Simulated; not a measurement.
The parent structure is MoSi₂ (space group I4/mmm, No. 139; a = 3.2017 Å, c = 7.8186 Å). Axes: x, y, z lie along a, b, c of the conventional cell.

Level of theory: r2SCAN, PAW, cutoff 500 eV, scalar-relativistic without spin-orbit coupling.

Base values:

The pressure is 0.0 GPa. The band gap comes out as zero and the shortest interatomic distance comes out as 2.575 Å.

Perturbation: the cell is compressed by 2.87 % along x with no lateral relaxation; the atoms relax in the strained cell.

Question: Estimate the effect on the pressure, energy relative to the base, band gap and shortest interatomic distance.

Answer: The pressure (mean of the normal stresses, compression positive) goes from zero to 6.5 GPa; the energy rises by 15 meV/atom; the band gap remains zero; the shortest interatomic distance goes up by 0.003 Å to 2.578 Å.

A case with no gap was solved on a k-mesh chosen for an insulator, which is coarse for it. Without a gap, meshes like the base's 14×14×14 leave anisotropic stresses uncertain by several tenths of a GPa, and small strain energies with them. No phonon test of stability was made. All final runs are without spin polarisation.
